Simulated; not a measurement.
We consider fluorite CoSi₂, described by LDA (PAW).

Numerical settings: plane-wave cutoff 520 eV, 22×22×22 k mesh, Fermi–Dirac smearing of 0.07 eV, no spin polarisation, scalar-relativistic PAW data made under PBE.

Computed at the level's own relaxed cell.

Hill averages of the elastic tensor: K = 203.5 GPa, G = 78.8 GPa. Volume 12.223 Å³/atom, mean atomic mass 38.368 u.

### Question
Work out the density, the sound velocities of a polycrystal and the elastic Debye temperature, and Pugh's ratio at this level.

### Answer
ρ = 1.66054 × 38.368/12.223 = 5.212 g/cm³. v_l = √[(K + 4G/3)/ρ] = 7.694 km/s and v_t = √(G/ρ) = 3.888 km/s. The mean follows from 3/v_m³ = 1/v_l³ + 2/v_t³: v_m = 4.359 km/s. Θ_D = (ħ/k_B) v_m (6π²/V)^(1/3) = 76.38 K Å s/km × 4.359 × 1.6921 Å⁻¹ = 563 K, counting all atoms of the cell. K/G = 2.58, to be set beside Pugh's rough bound of 1.75 between brittle and ductile metals.
